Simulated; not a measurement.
Model: alpha-Al2O3(0001), fully hydroxylated, (sqrt3 x sqrt3)R30 cell, 3 oxygen layers, lowest OH layer fixed; cell 8.3 x 8.3 Å at 120°; about 4 Å thick over the host's atoms, 18 atoms held. The numbers are results of PBE-D3(BJ) (plane waves to 420 eV, PAW), not measurements. k mesh 1 x 1 x 1. The slab states were run without spin polarisation. No spin-orbit coupling. A thicker slab, a larger cell or a denser mesh can move such energies by a tenth of an eV or more. No zero-point or entropy terms are included. Each state was relaxed from one prepared geometry.

One H2O a cell is brought to the surface left by an earlier step (HfCl4 exchanges a ligand with a surface O-H group and HCl forms), after HCl has left. Relaxed result near the molecule:

```
atom     x (Å)  y (Å)   z (Å)
------  ------  -----  ------
O(0)    -6.377  5.419   6.198
O(1)    -1.703  2.823   6.275
O(3)    -3.770  4.238   6.341
O(5)    -1.562  0.040   6.105
O(6)    -1.575  5.478   6.071
O(7)    -3.940  1.561   6.458
O(8)    -6.402  2.800   6.091
H(48)   -6.315  5.098   7.118
H(49)   -0.730  2.775   6.402
H(53)   -1.466  0.175   7.073
H(54)   -1.623  5.317   7.037
H(55)   -4.671  2.120   6.087
H(56)   -6.489  2.944   7.053
Hf(a0)  -3.279  3.104   7.924
Cl(a2)  -1.730  4.693   8.924
Cl(a3)  -1.956  1.104   8.824
Cl(a4)  -5.594  3.684   8.765
O(b0)   -3.534  2.805  10.359
H(b1)   -3.071  1.970  10.568
H(b2)   -4.469  2.722  10.616
```

Q: What is the adsorption energy against the free H2O and the slab before, and how much of it is dispersion?

A: -0.17 eV (negative: bound); the D3 term gives -0.15 eV of it. Bonds to the surface: Hf(a0)-O(b0) 2.47 Å.
